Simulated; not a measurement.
A computed series for hypothetical CsCl type TaAs: thickness series

Take TaAs in the CsCl type structure (space group Pm-3m, No. 221; a hypothetical phase, not in the database extracts checked) as the base.

```xyz
2
Lattice="3.1781 0.0000 0.0000 0.0000 3.1781 0.0000 0.0000 0.0000 3.1781" Properties=species:S:1:pos:R:3 pbc="T T T"
Ta     0.0000     0.0000     0.0000
As     1.5891     1.5891     1.5891
```

Cartesian axes are those of the cell as printed.

Free-standing slabs (2 atom(s) a layer) normal to [110] with 15 Å of vacuum; in-plane cell held at bulk.

Level of theory: PBEsol, PAW, cutoff 420 eV, without spin-orbit coupling.

Notes on the quantities. excess energy per area of both faces: slab less bulk energy over the cell's area: twice a surface energy; uncertain by up to 0.2 J/m²; layer's space group: with vacuum.

| change | excess energy per area of both faces | layer's space group | thickness between the outermost nuclei | shortest interatomic distance |
|---|---|---|---|---|
| base | – | – | – | 2.752 Å |
| 1 layer | – | Pmmm (No. 47) | – | 2.752 Å |
| 2 layers | 1.99 J/m² | Pmma (No. 51) | 2.53 Å | 2.640 Å |
| 3 layers | 2.9 J/m² | Pmmm (No. 47) | 4.66 Å | 2.597 Å |
| 4 layers | 2.5 J/m² | Pmma (No. 51) | 7.01 Å | 2.606 Å |
| 5 layers | 2.7 J/m² | Pmmm (No. 47) | 9.23 Å | 2.604 Å |
| 6 layers | 2.6 J/m² | Pmma (No. 51) | 11.51 Å | 2.604 Å |
| 7 layers | 2.6 J/m² | Pmmm (No. 47) | 13.76 Å | 2.607 Å |

The excess energy carries the mismatch between the slab's and the bulk's meshes. Stability against distortions was not tested. The final runs are not spin-polarised. The single layer has a much higher density of states at the Fermi level than the bulk (1.9 against 0.4 states/eV per atom), and whether it is magnetic was not tested.
